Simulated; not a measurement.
Related cells compared by their band gap.

Cell A: AgCl (rock salt, Fm-3m), 2 atoms in the cell, k-point mesh 10×10×10 on the run's own vectors.
Space group Fm-3m (No. 225); a = b = c = 5.6120 Å, α = β = γ = 90.00°

| atom | site | symmetry | x | y | z |
|---|---|---|---|---|---|
| Ag | 4a | m-3m | 0.0000 | 0.0000 | 0.0000 |
| Cl | 4b | m-3m | 0.5000 | 0.5000 | 0.5000 |
(The calculation used a cell of 2 atoms; values per cell refer to that cell.)

Cell B: AgBr (rock salt, Fm-3m), 2 atoms in the cell, k-point mesh 10×10×10 on the run's own vectors.
```xyz
2
Lattice="0.0000 2.9208 2.9208 2.9208 0.0000 2.9208 2.9208 2.9208 0.0000" Properties=species:S:1:pos:R:3 pbc="T T T"
Ag     0.0000     0.0000     0.0000
Br     2.9208     2.9208     2.9208
```

Cell C: AgI (zinc blende, F-43m), 2 atoms in the cell, k-point mesh 10×10×10 on the run's own vectors.
```
AgI
1.0
    0.00000     3.31412     3.31412
    3.31412     0.00000     3.31412
    3.31412     3.31412     0.00000
Ag I
1 1
Cartesian
  0.00000   0.00000   0.00000
  4.97118   4.97118   4.97118
```

All numbers come from an electronic-structure code, plane waves with PAW, the program's default PAW set, cutoff 420 eV, 500 eV for r2SCAN. The structures are at rest with PBE; other levels are single points on them. HSE06 runs on coarser k-point meshes, which give the PBE gaps of the finer ones within 0.03 eV. Neutral cells; Fermi-Dirac smearing of at most 0.05 eV in the solids, energies taken to zero width. The lattices are those relaxed with PBE, so at other levels the solids can be strained, which adds to the spread. Spin-orbit coupling is left out. A dispersion term ran beside these levels; it doesn't touch the electrons. Gaps are highest filled to lowest empty Kohn-Sham level on the run's k-point mesh, states of defects and surfaces included; edges off the mesh make the true gap smaller, and under 0.08 eV counts as none.

Q: Give the band gap (eV) at the level PBE, cell by cell.

A: 
| cell | PBE |
|---|---|
| A | 0.92 (indirect) |
| B | 0.69 (indirect) |
| C | 1.34 (direct) |

With PBE the value is lowest for B and highest for C.

Q: Does the picture change with the functional?

A: 
```tsv
system	r2SCAN	HSE06
A	1.48 (indirect)	2.43
B	1.30 (indirect)	2.04
C	1.82 (direct)	2.50
```

With r2SCAN the value is lowest for B and highest for C. With HSE06 the value is lowest for B and highest for C.
